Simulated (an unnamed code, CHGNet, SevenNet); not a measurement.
## SrSnO3 (I4/mcm, No. 140, 10 atoms in the cell; start mp-12867; a measured phase of this formula has another space group): properties by level of theory

```tsv
level (code)	equilibrium lattice constant a (Å)	c axis length (Å)
CHGNet-r²SCAN	5.683	8.246
SevenNet-l3i5	5.744	8.343
PBE (unnamed code)	5.734	8.336
PBEsol (unnamed code)	5.661	8.243
PBE-D4 (unnamed code)	5.695	8.298
```

Caveats: the relaxation could not lower the start's symmetry, so the cell can be a saddle point above a distorted one (CHGNet-r²SCAN, SevenNet-l3i5, PBE, PBEsol, PBE-D4). The unnamed code's density-functional and Hartree–Fock values are scalar-relativistic unless marked +SOC, with PAW data made under PBE.

The computed numbers hold no vibrational or temperature effects.

A start named mp-… is a Materials Project structure, which need not be a measured phase.

The unnamed code is a program for electronic structure.
